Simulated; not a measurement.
**Alloy series in Cu3N**

Start from Cu3N (space group Pm-3m, No. 221; a = 3.7649 Å).

The other end (x = 1) is Zn$_{3}$N (space group Pm-3m, No. 221; a hypothetical phase, not in the database extracts checked): 16.82 Å³/atom, gap zero; this end may not be an ambient phase.

Zn replaces a fraction x of Cu; each row is one arrangement (x, atoms in the cell, starting space group or random), fully relaxed.

Method: PBEsol, PAW, cutoff 420 eV, no spin-orbit coupling.

Notes on the quantities. mixing energy: to 0.01 eV only: unlike meshes or grids; against an end that may be hypothetical; deviation of the volume from the linear: Vegard-type) interpolation.

| case | mixing energy | deviation of the volume from the linear | shortest interatomic distance | density |
|---|---|---|---|---|
| base | – | – | 1.882 Å | 6.37 g/cm³ |
| x(Zn) = 0.333, 8 atoms, Pmm2 | ? | ? | 1.832 Å | 6.04 g/cm³ |
| x(Zn) = 0.333, 8 atoms, Pmma | +0.04 eV/atom | -1.3 % | 1.902 Å | 5.99 g/cm³ |
| x(Zn) = 0.333, 8 atoms, P4/mmm | +0.04 eV/atom | -1.1 % | 1.848 Å | 5.98 g/cm³ |
| x(Zn) = 0.5, 8 atoms, Cmmm (arrangement B) | +0.05 eV/atom | +0.1 % | 1.869 Å | 5.70 g/cm³ |
| x(Zn) = 0.5, 8 atoms, Cmmm (arrangement A) | +0.04 eV/atom | -0.2 % | 1.904 Å | 5.72 g/cm³ |
| x(Zn) = 0.5, 8 atoms, Cmmm (arrangement C) | -0.12 eV/atom | -1.5 % | 1.827 Å | 5.80 g/cm³ |
| x(Zn) = 0.667, 8 atoms, Pmm2 | -0.20 eV/atom | ? | 1.837 Å | 5.87 g/cm³ |

What belongs in the blanks?


- x(Zn) = 0.333, 8 atoms, Pmm2, mixing energy: -0.02 eV/atom
- x(Zn) = 0.333, 8 atoms, Pmm2, deviation of the volume from the linear: -2.1 %
- x(Zn) = 0.667, 8 atoms, Pmm2, deviation of the volume from the linear: -5.9 %

Each cell is one ordered arrangement of few atoms, which overstates ordering effects compared with a random alloy. Stability against distortions was not tested. All final runs are without spin polarisation. An odd electron count without spin: Zn3N and Zn3Cu3N2. Zn3N and Zn3Cu3N2 have a high density of states at the Fermi level and may be magnetic at this level. In three cells, x(Zn) = 0.333 Pmm2, x(Zn) = 0.5 Cmmm (arrangement C) and x(Zn) = 0.667 Pmm2, the lattice stretched along one axis and the N atoms moved off their starting sites so far that these are other structures than that of Cu3N. Their negative mixing energies include this change of structure and aren't those of mixing on the Cu3N framework. Gaps under 0.05 eV, about the width of the smearing, are given as zero. A zero or small gap of ZnCu2N and Cu3N can be the functional's error rather than a property of the material.
